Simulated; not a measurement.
We consider AlCl3 (C2/m, No. 12), described by PBE-D3(BJ) (plane waves, PAW).

Settings: plane-wave cutoff 500 eV, scalar-relativistic PAW data made under PBE.

Computed at the level's own relaxed cell.

Estimate the volume per atom that the calculation returns.


volume per atom: 22.47 Å³/atom

Static lattice: no zero-point or thermal effects.

Computing time: roughly 5 core-minutes.
